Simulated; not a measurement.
Mg interstitial in metastable polar orthorhombic HfO2 (start: void with 3O nearest, no. 1; 96-site cell, 2×2×2 shifted sampling). Computed with PBE, PAW (plane waves to 420 eV). Total energies of the localised charge states, counted from that of charge +2, and their image corrections (point charge with alignment); the host's valence-band maximum lies at 14.475 eV on the cells' energy zero and its gap is 4.36 eV.

```csv
charge,moment (μB),E − E(first) (eV),correction (eV)
+2,not spin-polarised,0.000,0.524
+1,1.0,18.651,0.218
0,not spin-polarised,36.977,0.000
```

Problem. Derive the transition levels above the valence-band maximum and say which of them are thermodynamic.

Solution. A level is the Fermi energy at which two charges have equal formation energy: ε(q/q′) = [E(q′) + corr(q′) − E(q) − corr(q)] / (q − q′) − E_VBM.
ε(+2/+1) = [(18.651 + 0.218) − (0.000 + 0.524)] / 1 − 14.475 = 3.87 eV
ε(+1/0) = [(36.977 + 0.000) − (18.651 + 0.218)] / 1 − 14.475 = 3.63 eV
Charge +1 lies above the lower envelope where its neighbours cross, so the level that counts is ε(+2/0) = [(36.977 + 0.000) − (0.000 + 0.524)] / 2 − 14.475 = 3.75 eV.
Thermodynamic levels at least 0.1 eV inside the gap: (+2/0) at 3.75 eV. They hold to tenths of an eV in this cell. Charges with a result: +2, +1, 0. Others weren't obtained, and one of them could lie lower, also by skipping a charge. The geometries come from one start. Flagged in the runs: a host whose relaxation on this sampling wasn't shown to rest, a strain field that reaches the edge of the cell.
